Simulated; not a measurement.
The reference is CdTe in the zinc blende structure (space group F-43m, No. 216).

```xyz
2
Lattice="0.0000 3.3090 3.3090 3.3090 0.0000 3.3090 3.3090 3.3090 0.0000" Properties=species:S:1:pos:R:3 pbc="T T T"
Te     4.9635     4.9635     4.9635
Cd     0.0000     0.0000     0.0000
```

Method: PBE, PAW, 420 eV (spin-orbit coupling left out).

Carriers are added at fixed cell with a uniform background; the Fermi–Dirac width is that of 300 K.

One change was made to it. Results:

```json
[
 {"quantity": "gap between the host's bands", "base": "0.59 eV", "after": "0.57 eV"},
 {"quantity": "Fermi level relative to the doped band's edge (positive inside the band; to 0.05 eV)", "base": "–", "after": "+1.30 eV"},
 {"quantity": "gap character", "base": "direct at Γ", "after": "direct at Γ"}
]
```

**Question.** Name the change that was made.
(A) electrons 1.0×10^21 cm⁻³
(B) holes 2.0×10^21 cm⁻³
(C) holes 1.0×10^21 cm⁻³

**Answer.** A, electrons 1.0×10^21 cm⁻³. For comparison, the Fermi level from band edge in the other runs: holes 1.0×10^21 cm⁻³ gives +0.20 eV; holes 2.0×10^21 cm⁻³ gives +0.30 eV.

Charged cell with a jellium background: band edges are those of the host's band count, energies are not comparable with the neutral cell, and many-body gap narrowing is missing. Spin-orbit coupling, missing from the scalar runs, can matter with Te. Whether these cells are dynamically stable was not tested.
